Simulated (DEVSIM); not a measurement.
System: TiN/SiO2/n-Ge capacitor, at 300 K.

```csv
layer (left to right),material,thickness (nm),Nd (cm⁻³)
1,SiO2,8.60,-
2,Ge,1500,1.6e17
```

Metal gate on the left, work function 4.7 eV. Fixed charge at the semiconductor interface 0 cm⁻² (in units of +e); no interface traps.

Constants are typed, rounded textbook-type inputs, not results; the design itself was drawn at random and stands for no fabricated device. Values at 300 K.

```
parameter      SiO2       Ge
-------------  ----  -------
gap (eV)          9    0.664
affinity (eV)   0.9        4
permittivity    3.9       16
Nc (cm⁻³)         -  1.04e19
Nv (cm⁻³)         -     6e18
```

DEVSIM, 1D Poisson equation in equilibrium, Boltzmann statistics, complete ionisation; no quantum confinement or tunnelling. Metal contacts follow the ideal Schottky-Mott rule: no Fermi-level pinning, no interface dipoles.

The substrate doping was swept, all else fixed.

| substrate doping (cm^-3) | threshold voltage (band bending 2φF) (V) | minimum of the low-frequency capacitance (μF/cm²) | flat-band voltage (V) |
|---|---|---|---|
| 8e15 | [?] | [?] | 0.51 |
| 1.6e16 | 0.07 | 0.0766 | 0.53 |
| 3.2e16 | -0.01 | 0.0927 | 0.55 |
| 8e16 | -0.16 | 0.124 | 0.57 |
| 1.6e17 | -0.33 | 0.149 | 0.59 |
| 3.2e17 | -0.56 | 0.177 | 0.61 |

**Question.** What belongs in the gaps?

**Answer.** 
- 8e15, threshold voltage (band bending 2φF) (V): 0.12
- 8e15, minimum of the low-frequency capacitance (μF/cm²): 0.0594
